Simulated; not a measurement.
## Effect of x(As) = 0.5, 8 atoms, Pmn2_1 on InP

Consider InP in the zinc blende structure (space group F-43m, No. 216; a = 5.9595 Å).

The other end (x = 1) is InAs in the zinc blende structure (space group F-43m, No. 216): 29.59 Å³/atom, gap zero.

One thing is altered: As replaces 50.0 % of the P, ordered in a cell of 8 atoms (starting symmetry Pmn2_1) and fully relaxed.

The values are results of Kohn–Sham DFT with the PBE functional, run with PAW and 420 eV plane waves, scalar-relativistic without spin-orbit coupling, not measurements. k-mesh 8×4×6 (Γ-centred); smearing 0.05 eV (Fermi–Dirac), for the changed cell.

The density grows by 0.40 g/cm³ to 4.98 g/cm³ and the shortest interatomic distance increases by 0.4 pm (258.1 pm → 258.5 pm). The band gap becomes zero (base: 0.44 eV) and the mixing energy is 0.00 eV/atom (to 0.01 eV only: unlike meshes or grids). The deviation of the volume from the linear (Vegard-type) interpolation amounts to -0.2 % and the mean first-shell distances is P–In 2.593 Å (end compound 2.581 Å), As–In 2.666 Å (end compound 2.679 Å).

These are small ordered cells, not random alloys; other orderings at the same x differ. Whether these cells are dynamically stable was not tested. The final runs are not spin-polarised. Gaps under 0.05 eV, about the width of the smearing, are given as zero. The zero or small gap of In2AsP and InAs can change with the level of theory.
